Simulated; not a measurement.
Step 2 of the relaxation of C interstitial in 6H silicon carbide, charge +1: positions (Å) and forces (eV/Å). The numbers are results of PBE, PAW (plane waves to 420 eV), not measurements. 2×2×1 shifted k-points, spin-polarised from a moment of 1 μB. The relaxation began from the geometry relaxed at this charge on fewer k-points. Other starts of this defect can end lower.

```
145
Lattice="9.2849 0.0000 0.0000 0.0000 10.7213 0.0000 0.0000 0.0000 15.1865" Properties=species:S:1:pos:R:3:forces:R:3 pbc="T T T"
Si    -0.0071     0.0113     7.5863    0.0107   -0.0251    0.0247
Si    -0.0370    -0.0192    15.1469    0.0051    0.0302    0.0232
Si    -0.2253     1.6855     2.5291    0.0996   -0.1799    0.0791
Si    -0.0529     1.7652    12.5664    0.0046    0.0311    0.0149
Si    -0.0118     3.6001     5.0664   -0.0044   -0.0377    0.0147
Si    -0.0146     3.5802    10.1067    0.0022    0.0347    0.0200
Si     1.5450     0.9028     5.0535    0.0087   -0.0418    0.0306
Si     1.5346     0.8954    10.1048    0.0003    0.0348    0.0297
Si     1.5396     2.6930     7.5896   -0.0005   -0.0323    0.0200
Si     1.4717     2.6015    14.9150   -0.1214    0.0869    0.1507
Si     1.5995     4.7206     2.6945    0.0689   -0.0236   -0.0711
Si     1.5317     4.4697    12.6186    0.0102    0.0518    0.0428
C     -0.0570    -0.0523     1.8802   -0.0576    0.0395    0.0110
C     -0.0136     0.0059     9.4851   -0.0039   -0.0382   -0.0252
C     -0.0016     1.8065     4.3975   -0.0013    0.0462   -0.0075
C     -0.0942     1.7409    14.4299   -0.0191   -0.0426   -0.0143
C     -0.0087     3.5828     6.9553    0.0051    0.0330   -0.0171
C     -0.0192     3.5741    12.0012   -0.0067   -0.0374   -0.0199
C      1.5383     0.9083     6.9467   -0.0077    0.0266   -0.0150
C      1.5283     0.8920    11.9997    0.0017   -0.0397   -0.0303
C      2.0187     2.9807     2.2988    0.0081    0.0775    0.1726
C      1.5355     2.6876     9.4883    0.0004   -0.0326   -0.0194
C      1.5476     4.5388     4.5356   -0.0044   -0.0071    0.0052
C      1.5338     4.4457    14.5309    0.0169   -0.0014   -0.0373
Si    -0.0103     5.3761     7.5940   -0.0036   -0.0273    0.0164
Si    -0.0008     5.3441    15.1858    0.0240    0.0188    0.0290
Si    -0.0080     7.1739     2.5370    0.0054   -0.0493    0.0170
Si    -0.0157     7.1454    12.6497    0.0032    0.0432    0.0225
Si    -0.0108     8.9541     5.0625    0.0077   -0.0376    0.0195
Si    -0.0148     8.9407    10.1227   -0.0026    0.0405    0.0241
Si     1.5404     6.3201     5.1187   -0.0008   -0.0237    0.0191
Si     1.5337     6.2628    10.1173    0.0010    0.0420    0.0330
Si     1.5375     8.0680     7.6080    0.0003   -0.0143    0.0247
Si     1.5334     8.0413    15.1789    0.0007    0.0338    0.0185
Si     1.5308     9.8545     2.5313   -0.0030   -0.0367    0.0124
Si     1.5307     9.8275    12.6417    0.0011    0.0457    0.0203
C      0.0195     5.3610     1.9203   -0.0294    0.0394   -0.0276
C     -0.0134     5.3695     9.4919    0.0005   -0.0350   -0.0177
C     -0.0073     7.1683     4.4351   -0.0072    0.0366   -0.0198
C     -0.0102     7.1370    14.5546   -0.0023   -0.0290   -0.0185
C     -0.0092     8.9476     6.9559   -0.0016    0.0283   -0.0174
C     -0.0177     8.9356    12.0224   -0.0043   -0.0413   -0.0240
C      1.5400     6.2863     6.9921   -0.0009    0.0192   -0.0170
C      1.5311     6.2593    12.0158   -0.0008   -0.0442   -0.0317
C      1.5424     8.0649     1.9014    0.0010    0.0294   -0.0185
C      1.5340     8.0563     9.5034    0.0001   -0.0422   -0.0276
C      1.5378     9.8447     4.4238    0.0001    0.0335   -0.0160
C      1.5303     9.8314    14.5490    0.0005   -0.0327   -0.0172
Si     3.0867     0.0123     7.5887   -0.0003   -0.0233    0.0235
Si     3.0757     0.0078    15.1768   -0.0106    0.0241    0.0199
Si     3.3357     1.7490     2.6382   -0.1676   -0.0906    0.1841
Si     3.0896     1.7781    12.6034   -0.0088    0.0389    0.0345
Si     3.1052     3.6030     5.0960    0.0029   -0.0631    0.0177
Si     3.0841     3.5793    10.1123   -0.0004    0.0362    0.0298
Si     4.6676     0.8893     5.1015   -0.0441   -0.0257    0.0291
Si     4.6320     0.8924    10.1051   -0.0009    0.0370    0.0212
Si     4.6409     2.6929     7.6002    0.0021   -0.0362    0.0188
Si     4.6304     2.6792    15.1591   -0.0080    0.0323   -0.0126
Si     4.6638     4.4892     2.5327   -0.0127    0.0398    0.0271
Si     4.6277     4.4670    12.6440   -0.0042    0.0411    0.0172
C      3.0900     0.0352     1.9097    0.0128    0.0207   -0.0173
C      3.0817     0.0067     9.4861   -0.0008   -0.0392   -0.0214
C      3.1245     1.7912     4.4964    0.0694    0.0165   -0.0188
C      3.0902     1.7784    14.5068    0.0381   -0.0361   -0.0384
C      3.0935     3.5884     6.9757   -0.0030    0.0391   -0.0149
C      3.0823     3.5752    12.0091    0.0029   -0.0391   -0.0285
C      4.6453     0.9006     6.9770    0.0133    0.0265   -0.0211
C      4.6285     0.8853    11.9986    0.0070   -0.0397   -0.0235
C      4.7138     2.7032     1.8812   -0.0214    0.1072   -0.1172
C      4.6344     2.6868     9.4965    0.0006   -0.0326   -0.0240
C      4.6387     4.4796     4.4273    0.0021    0.0409   -0.0285
C      4.6287     4.4681    14.5516    0.0152   -0.0431   -0.0133
Si     3.0882     5.3799     7.6033    0.0048   -0.0305    0.0227
Si     3.0813     5.3571    15.1742   -0.0240    0.0316    0.0184
Si     3.1045     7.2091     2.5360    0.0022   -0.0515    0.0097
Si     3.0793     7.1477    12.6449   -0.0035    0.0439    0.0210
Si     3.0890     8.9576     5.0651   -0.0030   -0.0344    0.0197
Si     3.0823     8.9410    10.1215    0.0013    0.0419    0.0244
Si     4.6357     6.2726     5.0634    0.0012   -0.0372    0.0182
Si     4.6302     6.2589    10.1226   -0.0009    0.0384    0.0234
Si     4.6318     8.0522     7.5917    0.0012   -0.0252    0.0208
Si     4.6267     8.0406    15.1749   -0.0082    0.0265    0.0212
Si     4.6422     9.8350     2.5347   -0.0116   -0.0397    0.0207
Si     4.6242     9.8235    12.6426   -0.0049    0.0424    0.0161
C      3.1347     5.4281     1.9005    0.0386    0.0421   -0.0084
C      3.0834     5.3707     9.4992   -0.0005   -0.0335   -0.0218
C      3.0893     7.1730     4.4351    0.0042    0.0348   -0.0198
C      3.0757     7.1448    14.5458    0.0074   -0.0398   -0.0117
C      3.0854     8.9495     6.9575   -0.0003    0.0254   -0.0179
C      3.0777     8.9366    12.0195    0.0029   -0.0433   -0.0246
C      4.6334     6.2646     6.9569   -0.0023    0.0314   -0.0165
C      4.6263     6.2548    12.0211    0.0017   -0.0416   -0.0240
C      4.6467     8.0637     1.8979    0.0011    0.0394   -0.0171
C      4.6269     8.0462     9.4932   -0.0004   -0.0355   -0.0205
C      4.6400     9.8397     4.4332    0.0087    0.0326   -0.0258
C      4.6173     9.8280    14.5459    0.0153   -0.0340   -0.0173
Si     6.1873     0.0009     7.5916   -0.0121   -0.0231    0.0228
Si     6.1680    -0.0081    15.1692    0.0004    0.0240    0.0116
Si     6.1896     1.7848     2.5289    0.0268   -0.1469    0.0848
Si     6.1681     1.7795    12.6268    0.0034    0.0378    0.0058
Si     6.1860     3.5871     5.0623    0.0023   -0.0347    0.0229
Si     6.1792     3.5795    10.1202   -0.0020    0.0358    0.0218
Si     7.7299     0.9020     5.0651    0.0120   -0.0565    0.0207
Si     7.7146     0.8897    10.0944   -0.0020    0.0320    0.0174
Si     7.7276     2.6927     7.5886   -0.0019   -0.0320    0.0175
Si     7.7006     2.6723    15.1449    0.0321    0.0374   -0.0317
Si     7.7381     4.4750     2.5337    0.0182    0.0027    0.0324
Si     7.7245     4.4677    12.6434    0.0027    0.0399    0.0172
C      6.1768     0.0018     1.8947    0.0035    0.0761   -0.0072
C      6.1750    -0.0035     9.4812    0.0078   -0.0391   -0.0223
C      6.1894     1.7956     4.4299   -0.0072    0.0478   -0.0617
C      6.1605     1.7763    14.5266   -0.0116   -0.0338   -0.0120
C      6.1825     3.5848     6.9547   -0.0010    0.0315   -0.0255
C      6.1761     3.5756    12.0205   -0.0003   -0.0433   -0.0246
C      7.7322     0.9037     6.9528   -0.0024    0.0351   -0.0226
C      7.6956     0.8763    11.9766   -0.0068   -0.0342   -0.0196
C      7.6721     2.6937     1.8757   -0.0124    0.0751   -0.0330
C      7.7225     2.6856     9.4869    0.0005   -0.0334   -0.0214
C      7.7317     4.4780     4.4256   -0.0013    0.0424   -0.0219
C      7.7276     4.4675    14.5516   -0.0078   -0.0448   -0.0156
Si     6.1811     5.3729     7.5916    0.0015   -0.0270    0.0195
Si     6.1796     5.3612    15.1796   -0.0059    0.0310    0.0034
Si     6.1807     7.1495     2.5315    0.0138   -0.0229    0.0122
Si     6.1728     7.1440    12.6458   -0.0032    0.0419    0.0200
Si     6.1830     8.9395     5.0642   -0.0032   -0.0348    0.0155
Si     6.1747     8.9333    10.1169   -0.0006    0.0418    0.0225
Si     7.7296     6.2699     5.0612    0.0018   -0.0402    0.0162
Si     7.7246     6.2587    10.1214   -0.0001    0.0389    0.0220
Si     7.7296     8.0506     7.5915   -0.0015   -0.0275    0.0187
Si     7.7200     8.0278    15.1740   -0.0040    0.0318    0.0184
Si     7.6948     9.7938     2.5306    0.0325   -0.0419    0.0081
Si     7.7115     9.8186    12.6338    0.0018    0.0390    0.0189
C      6.1997     5.3700     1.8987   -0.0130    0.0203   -0.0063
C      6.1778     5.3681     9.4945   -0.0005   -0.0344   -0.0214
C      6.1824     7.1554     4.4266   -0.0010    0.0397   -0.0215
C      6.1714     7.1439    14.5465    0.0031   -0.0324   -0.0149
C      6.1819     8.9389     6.9552   -0.0005    0.0296   -0.0173
C      6.1676     8.9293    12.0147    0.0013   -0.0435   -0.0231
C      7.7289     6.2632     6.9544    0.0001    0.0332   -0.0137
C      7.7227     6.2561    12.0212    0.0002   -0.0415   -0.0239
C      7.7217     8.0246     1.8961   -0.0261    0.0407   -0.0112
C      7.7257     8.0465     9.4943    0.0007   -0.0358   -0.0194
C      7.7255     9.8362     4.4267   -0.0084    0.0419   -0.0242
C      7.7069     9.8115    14.5346   -0.0083   -0.0341   -0.0189
C      1.1481     2.3757     1.5237    0.0597    0.0250   -0.3751
```

The cell's energy here lies 0.075 eV above the relaxed end, reached after 12 steps.
